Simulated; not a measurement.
An input (r2SCAN, no spin-orbit coupling):

Input:
```yaml
crystal:
  lattice:
    - [0, 2.4478362886, 2.4233579257]
    - [2.4478362886, 0, 2.4233579257]
    - [2.4478362886, 2.4478362886, 0]
  atoms:
    - { symbol: Y, position: [0, 0, 0] }
    - { symbol: N, position: [0.5, 0.5, 0.5] }
basis: { ecutwfc: 500, ecutrho_ratio: 4, xc_grid: 4, fft_grid_basis: typed }
kpoints: { mp_grid: { grid: [12, 12, 12] } }
hamiltonian:
  xc: r2scan
  dispersion: none
  pseudopotentials: { kind: paw }
scf: { occupations: { method: fermi_dirac, width: 0.05 }, convergence: { dr2_threshold: 0.0000000002 } }
relax: { f_tol: 0.005, max_steps: 50 }
output: { forces: true, stress: true }
checkpoint: { write: state.ck, write_every: 1000 }
```

Which symmetry and how many k-points will the program report, and about how many plane waves at Γ?

Space group I4/mmm (ITA 139) with 16 operations, k-points 163 of 1728, and 725 plane waves at Γ.

And the final pressure?

1.78 GPa (compression positive).

The cells carry an imposed strain or load. No phonon test of stability was made. The cell was made from YN in the rock salt structure (space group Fm-3m, No. 225) by this change: uniaxial strain ε_zz = −1.00 %.
